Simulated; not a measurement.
Several settings converged on Al (Fm-3m, 1 atom in the cell)

```
CELL_PARAMETERS angstrom
      0.00000     2.03107     2.03107
      2.03107     0.00000     2.03107
      2.03107     2.03107     0.00000
ATOMIC_POSITIONS crystal
  Al 0.00000 0.00000 0.00000
```

Base method: PBEsol, PAW files made with PBE (plane waves).

Base settings: basis.ecutwfc = 420 eV; kpoints.mp_grid.grid = 14 14 14; hamiltonian.xc = pbesol; hamiltonian.pseudopotentials = {kind: paw} (the program's default PAW files); scf.occupations.method = gaussian; scf.occupations.width = 0.1 eV.

The count of work is k-points × plane waves × bands × iterations; it is no time. 

**The q mesh of the phonons**

In this ladder: kpoints.mp_grid.grid = 12 12 12; phonons.method = dfpt.

Only quantities that move along the ladder and can be compared are tabulated.

Thermal sums run over frequencies interpolated from this q mesh.

| phonons.qmesh | zero-point energy (meV/atom) | vibrational free energy at 300 K (meV/atom) |
|---|---|---|
| 2 2 2 | 35.61 | -8.12 |
| 3 3 3 | 37.19 | -5.18 |
| 4 4 4 | 37.11 | -4.22 |
| 6 6 6 | 37.29 | -3.97 |

Coarsest phonons.qmesh that holds the zero-point energy within 1 meV/atom of the last step, with all finer ones: 3 3 3; the step before is off by 1.7 meV/atom.

Coarsest phonons.qmesh that holds the vibrational free energy at 300 K within 2 meV/atom of the last step, with all finer ones: 3 3 3; the step before is off by 4.2 meV/atom.

**The size of a vacancy's supercell**

On Al (Fm-3m, 2 atoms in the cell), and larger cells.

Steps: 2 x 1 x 1 supercell, one Al atom taken out, nothing relaxed; 2 x 2 x 1 supercell, one Al atom taken out, nothing relaxed; and so on, with the mesh thinned roughly in proportion (5 5 5 at 27 atoms, 4 4 4 at 64). The k-mesh was not converged separately for each cell, so the scatter can come from the mesh as well as from the size.

Only quantities that move along the ladder and can be compared are tabulated.

```tsv
atoms	unrelaxed vacancy energy (eV)	count of work / last
2	0.847	0.021
4	1.011	0.053
8	0.819	0.040
12	0.872	0.32
18	0.861	0.54
27	0.823	0.22
64	0.940	1.0
```

Smallest size that holds the unrelaxed vacancy energy within 0.05 eV: not settled: the last two steps still differ by 0.12 eV, over half the tolerance, so the ladder does not show it.

On the base run: the starting cell has typed, rounded lattice constants, without a prior relaxation at this level. Its lattice was rescaled by up to half a per cent.

Keys are those of the program.
